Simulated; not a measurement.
Sn on the Zn site (Sn_Zn) in zinc-blende ZnS: one set of geometries, relaxed with PBE, evaluated (PAW, plane waves to 420 eV, 500 eV under r2SCAN) with PBE, r2SCAN.

Details: 64-site cell; 2×2×2 shifted k-points; start: the Zn site; charged states image-corrected; no spin–orbit coupling; energies good to tenths of an eV.

| quantity | PBE | r2SCAN |
|---|---|---|
| host gap (eV) | 2.01 | 2.56 |
| ε(+2/+1) above the VBM (eV) | 0.84 | 1.09 |
| ε(+1/0) above the VBM (eV) | 1.12 | 1.38 |
| largest moment on one atom at charge +1 (μB) | 0.15 | 0.16 |
| neutral formation energy against beta tin, hcp Zn (eV) | 2.21 | 2.38 |

PBE narrows the gap by 0.55 eV against r2SCAN, the highest level run, and puts the levels shown 0.25 eV lower above the valence-band maximum on average (from the rounded values).

The program is a first-principles code.
